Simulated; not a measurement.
## (GaSb)6/(InAs)6 zinc blende (001) superlattice on GaSb -2.0%

A (001) superlattice of 6 double layers of GaSb and 6 of InAs (both in the zinc blende type), in-plane lattice that of GaSb strained by a nominal -2 % (-1.89 % in fact); the cell holds Ga6Sb6In6As6; its two interfaces are unlike, and offsets are their mean.

All values below come from PBE (plane waves to 420 eV, PAW). No spin–orbit coupling; with elements this heavy it can move edges by tenths of an eV. Its k-point mesh 7×7×1, Fermi–Dirac width 0.01 eV.

* **period**: 37.77 Å
* **in-plane lattice vector**: 4.312 Å
* **strain of bulk GaSb held on this lattice, in plane and along the normal**: -1.89 %, then +1.50 %
* **strain of bulk InAs held on this lattice, in plane and along the normal**: -1.45 %, then +1.47 %
* **PBE gap of the superlattice over the mesh and listed points off it**: under 0.05 eV

```
CELL_PARAMETERS angstrom
      4.31164     0.00000     0.00000
      0.00000     4.31164     0.00000
      0.00000     0.00000    37.77477
ATOMIC_POSITIONS crystal
  Ga 0.00000 0.00000 0.99778
  Sb 0.50000 0.00000 0.03954
  Ga 0.50000 0.50000 0.08112
  Sb 0.00000 0.50000 0.12288
  Ga 0.00000 0.00000 0.16458
  Sb 0.50000 0.00000 0.20631
  Ga 0.50000 0.50000 0.24806
  Sb 0.00000 0.50000 0.28977
  Ga 0.00000 0.00000 0.33157
  Sb 0.50000 0.00000 0.37325
  Ga 0.50000 0.50000 0.41515
  Sb 0.00000 0.50000 0.45643
  In 0.00000 0.00000 0.50443
  As 0.50000 0.00000 0.54585
  In 0.50000 0.50000 0.58762
  As 0.00000 0.50000 0.62907
  In 0.00000 0.00000 0.67071
  As 0.50000 0.00000 0.71219
  In 0.50000 0.50000 0.75378
  As 0.00000 0.50000 0.79529
  In 0.00000 0.00000 0.83685
  As 0.50000 0.00000 0.87839
  In 0.50000 0.50000 0.91988
  As 0.00000 0.50000 0.96183
```
